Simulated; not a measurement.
The parent structure is TaN (space group P-6m2, No. 187).

```
CELL_PARAMETERS angstrom
      2.93622     0.00000     0.00000
     -1.46811     2.54284     0.00000
      0.00000     0.00000     2.88489
ATOMIC_POSITIONS crystal
  Ta 0.00000 0.00000 0.50000
  N  0.66667 0.33333 0.00000
```

Cartesian axes are those of the cell as printed.

The values are results of an electronic-structure code, r2SCAN, PAW, cutoff 500 eV, without spin-orbit coupling, earlier PAW set, not measurements.

Strains are applied to the cell and any free atomic positions relax; under biaxial strain the out-of-plane vector relaxes too.

One change was made to it. Results:

```tsv
quantity	base	after
pressure (mean of the normal stresses, compression positive)	0.0 GPa	4.0 GPa
band gap	zero	zero
```

Problem. Which change produced these results?
(A) biaxial strain −0.69 %, plane normal [001], relaxed out of plane
(B) isotropic strain +4.89 %
(C) isotropic strain −1.81 %

Solution. A, biaxial strain −0.69 %, plane normal [001], relaxed out of plane. For comparison, the pressure in the other runs: isotropic strain −1.81 % gives 22.3 GPa; isotropic strain +4.89 % gives -37.9 GPa.

A case with no gap was solved on a k-mesh chosen for an insulator, which is coarse for it. Spin-orbit coupling, missing from the scalar runs, can matter with Ta. No phonon test of stability was made. The final runs are not spin-polarised. This is not the structure that TaN has at room temperature and ambient pressure. The zero or small gap of TaN can change with the level of theory.
